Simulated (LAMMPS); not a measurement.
Pressure dependence of SiC (zinc blende) at 1740 K, from the crystal.

Method: classical MD, pair style gw, file SiC.gw; code LAMMPS.

| P (GPa) | state | volume | coordination number of C by Si |
|---|---|---|---|
| 0 | crystal; no diffusion seen in 30 ps | 10.472 ± 0.002 Å³/atom | 4.00 (counted to 2.54 Å) |
| 2 | crystal; no diffusion seen in 30 ps | 10.3790 ± 0.0008 Å³/atom | 4.00 (counted to 2.50 Å) |
| 5 | crystal; no diffusion seen in 30 ps | 10.231 ± 0.002 Å³/atom | 4.00 (counted to 2.54 Å) |

Caution (all three pressures): a run this short can hold a crystal over, or a liquid under, the potential's own melting point, which these runs don't give.

Estimate the isothermal bulk modulus at zero pressure. A parabola P(ln V) through the three points gives −dP/d ln V = 230 GPa at zero pressure. This is a rough value: the parabola has the modulus fall with pressure, where crystals usually stiffen, and with only three points small errors in the volumes shift the slope at its end noticeably.

States go by the mean squared displacement: a species diffuses where it passes 1.5 Å², still rises and gives D over 1e-6 cm²/s; a crystal has left its structure where atoms lie 0.35 Å off their sites on average or a cubic box changes its shape by 3 %, or the axial ratios of another lie 8 % off the starting cell's, which the potential's own relaxation can also do.

The ± values are statistical; the model's systematic error is not in them.
